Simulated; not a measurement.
Adsorption energy and surface dipole of F on the 1x1 (101) surface of tetragonal ZrO2 (a metastable polymorph) (cut with top plane O), one in a 2x1 cell, started at the site 'bridge O-O (span 4.1 Å)', worked from the runs' numbers; total energies count from the potentials' own zero.

Host crystal: tetragonal ZrO2, with a band gap (PBE, scalar-relativistic without spin-orbit coupling).

Calculation: RPBE, at the PBE geometry (plane waves to 420 eV, PAW).

Model: 37-atom slab, 7.6 Å thick at the start under the adsorbate (thin: gaps and levels are the slab's own), 3x3x1 mesh, Fermi-Dirac 0.01 eV, dipole correction, single point; no symmetry held, on the structure that PBE left; spin-polarised, ending with about 1.0 μB a cell; orders that need a larger cell were not tried, no spin-orbit, no U, no dispersion correction. The program's check for a lower electronic state was not made. At the end it is bonded to Zr. In PBE it is, or lies within 0.03 eV of, the lowest of the starts that converged; the order may differ at this level.

| quantity | value |
|---|---|
| slab with the adsorbate | -64814.068 eV |
| clean slab, same cell and mesh | -64004.530 eV |
| reference, ½ F2(g) | -807.793 eV |
| area of the cell | 46.38 Å² |
| change of the step from the bottom to the top vacuum level | 0.730 eV |

Q: What is the adsorption energy against this reference?

A: E(slab + adsorbate) − E(slab) − E(reference) = -1.75 eV, so in this state the adsorbate is more stable than in the reference, at a coverage of 2.16 a nm².

Q: What dipole does adsorption add to the slab along the outward normal (Helmholtz relation, ε₀ = 0.005526 e/(V·Å))?

A: p = −ε₀·A·ΔV = -0.187 e·Å = -0.90 D; its negative end points to the vacuum, which raises the vacuum level.
